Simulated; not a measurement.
Data:

End structure of the (110) surface of zinc-blende AlN (a metastable polymorph) in its 1x1 cell (cut with top plane Al + N, bottom plane Al + N), outermost plane spacing 1.56 Å in the ideal cut:

```xyz
16
Lattice="3.1135 0.0000 0.0000 0.0000 4.4031 0.0000 0.0000 0.0000 27.0000" Properties=species:S:1:pos:R:3 pbc="T T T"
Al     1.5567     2.3730     8.2549
N      0.0000     3.2442     8.0646
Al     0.0000    -0.0172     9.5587
N      1.5567     1.0664     9.5997
Al     1.5567     2.1869    11.1772
N      0.0000     3.2898    11.1625
Al     0.0000    -0.0173    12.7165
N      1.5567     1.0835    12.7234
Al     1.5567     2.1843    14.2835
N      0.0000     3.2851    14.2766
Al     0.0000    -0.0147    15.8228
N      1.5567     1.0882    15.8375
Al     1.5567     2.1844    17.4413
N      0.0000     3.2679    17.4003
Al     0.0000     0.1715    18.7451
N      1.5567     1.0426    18.9354
```

Slab: 16 atoms, Al8N8, 10.9 Å thick at the start; k 8x6x1, smearing 0.025 eV, dipole-corrected; single point; on the structure that PBE left under its start's symmetry; no spin, no spin-orbit, no U.

Problem. Predict the gap of the slab on its k-mesh from r2SCAN, at the PBE geometry.

Solution. 3.18 eV

Problem. Estimate the surface energy (mean of both faces) that r2SCAN, at the PBE geometry returns for this input.

Solution. 2.47 J/m²

Problem. Estimate the electron affinity (the ionisation potential less the bulk band gap) that r2SCAN, at the PBE geometry returns for this input.

Solution. 2.52 eV

Problem. Estimate the ionisation potential (bulk valence edge below the top vacuum level) that r2SCAN, at the PBE geometry returns for this input.

Solution. 6.44 eV
